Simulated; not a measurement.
The reference is CdSiP₂ in the chalcopyrite structure (space group I-42d, No. 122; a = 5.644 Å, c = 10.500 Å).

Levels (PAW): PBEsol (420 eV, no spin-orbit coupling); PBEsol+SOC (420 eV, with spin-orbit coupling).

The geometry is relaxed with PBEsol.

| Property | Value |
|---|---|
| PBEsol gap character | direct at Γ |
| PBEsol valence-band top at Γ | 0.00, -0.25, -0.25 eV |
| PBEsol electron mass | 0.72 mₑ along c, 0.27 mₑ across (at Γ) |
| PBEsol lowest conduction level above the VBM at special points | Γ 1.24 eV; S 1.66 eV; S₀ 1.66 eV; M 1.81 eV |

Task: How does going to PBEsol+SOC change the gap character, valence-band top at Γ, electron mass and lowest conduction level above the VBM at special points?

Result: The gap character is still direct at Γ; the valence-band top at Γ (three highest Kramers pairs, from the VBM) goes from 0.00, -0.25, -0.25 eV to 0.00, -0.23, -0.28 eV; the electron mass remains 0.72 mₑ along c, 0.27 mₑ across (at Γ); the lowest conduction level above the VBM at special points changes from Γ 1.24 eV; S 1.66 eV; S₀ 1.66 eV; M 1.81 eV to Γ 1.24 eV; S 1.65 eV; S₀ 1.65 eV; M 1.80 eV.

Single points use the geometry relaxed with PBEsol. Differences between runs with and without spin-orbit coupling are approximate. Effective masses come from finite differences of ±0.01 Å⁻¹. Whether these cells are dynamically stable was not tested.
